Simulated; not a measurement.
A computed series for InAs: alloy series

The parent structure is InAs in the zinc blende structure (space group F-43m, No. 216).

```xyz
2
Lattice="0.0000 3.0932 3.0932 3.0932 0.0000 3.0932 3.0932 3.0932 0.0000" Properties=species:S:1:pos:R:3 pbc="T T T"
As     4.6397     4.6397     4.6397
In     0.0000     0.0000     0.0000
```

The other end (x = 1) is InSb in the zinc blende structure (space group F-43m, No. 216): 36.52 Å³/atom, gap zero.

Sb replaces a fraction x of As; each row is one arrangement (x, atoms in the cell, starting space group or random), fully relaxed.

The values are results of PBE, no spin-orbit coupling, not measurements.

Candidates:
(a) x(Sb) = 0.75, 8 atoms, Amm2
(b) x(Sb) = 0.5, 8 atoms, P-4m2
(c) x(Sb) = 0.333, 6 atoms, Imm2

Base values:

Volume per atom: 29.59 Å³

Question: Order them by volume per atom, highest first.

Answer: (a) x(Sb) = 0.75, 8 atoms, Amm2 (34.75 Å³), (b) x(Sb) = 0.5, 8 atoms, P-4m2 (32.94 Å³), (c) x(Sb) = 0.333, 6 atoms, Imm2 (31.78 Å³)

These are small ordered cells, not random alloys; other orderings at the same x differ. With Sb present, leaving out spin-orbit coupling can change the band edges. Stability against distortions was not tested. The final runs are not spin-polarised. Gaps under 0.05 eV, about the width of the smearing, are given as zero. A zero or small gap of In4Sb3As, InAs, InSb and In2SbAs can be the functional's error rather than a property of the material.
